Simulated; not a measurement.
NH3 on the 1x1 (10-10) surface of wurtzite ZnO (cut with top plane O + Zn), one in a 2x1 cell, energies for each (34.7 Å²). Energies are against NH3(g), without zero-point or thermal terms; each row is named by its start (#2, #3: further inequivalent places of a kind).

Host crystal: wurtzite ZnO, with a band gap (PBE, scalar-relativistic without spin-orbit coupling).

All values below come from PBE with D3(BJ) dispersion (plane waves to 420 eV, PAW).

Set-up: 36 atoms, 9.4 Å thick at the start under the adsorbate (thin: gaps and levels are the slab's own); mesh 3x4x1; 0.01 eV smearing; dipole correction on; 16 atoms held, the rest relaxed; each run with such symmetry as its start has; no spin, no spin-orbit, no U.

A negative adsorption energy means that the adsorbate is more stable on the surface than in its reference. Starts that drift may end in the same place. Heights count from the host atoms within 0.3 Å of the top one.

```
starting site          E_ads (eV)  height (Å)  nearest host atom (Å)  bonded to  change of the vacuum step (eV)  lateral drift (Å)
---------------------  ----------  ----------  ---------------------  ---------  ------------------------------  -----------------
top O                       -1.25        1.67                Zn 2.08         Zn                           -2.06                2.2
top Zn                      -1.25        1.67                Zn 2.08         Zn                           -2.06                1.3
top Zn #2                   -1.25        1.67                Zn 2.08         Zn                           -2.06                2.2
over O at depth 0.9 Å       -1.25        1.67                Zn 2.08         Zn                           -2.06                1.7
hollow O-O-Zn-Zn-Zn         -1.25        1.67                Zn 2.08         Zn                           -2.06                2.6
```
